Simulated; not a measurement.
Antifluorite Na2O was calculated with PBE0 (PAW).

Numerical settings: plane-wave cutoff 460 eV, 8×8×8 k mesh, Fermi–Dirac smearing 0.01 eV, scalar-relativistic PAW data made under PBE.

The direct gap at Γ against volume; x = 100 ln(V/13.908 Å³). One gap is withheld.

| V (Å³/atom) | x | gap (eV) |
|---|---|---|
| 13.212 | -5.13 | 4.431 |
| 13.560 | -2.53 | 4.303 |
| 13.908 | 0.00 | 4.181 |
| 14.105 | 1.41 | 4.115 |
| 14.603 | 4.88 | ? |

Task: Fit a straight line to the rows shown, give the volume deformation potential and predict the withheld gap.

Result: Means of the 4 rows: x̄ = -1.562, ȳ = 4.2575 eV. Σ(x − x̄)(y − ȳ) = -1.2061 and Σ(x − x̄)² = 24.940, so the slope is -0.0484 eV per unit of x, and dE_g/d ln V = -4.8 eV. At x = 4.88: 4.2575 + (-0.0484) × (4.88 − (-1.562)) = 3.946 eV. The run gives 3.955 eV, 0.009 eV above the line, as the curve bends the same way over all rows.

The program is a code for electronic structure.
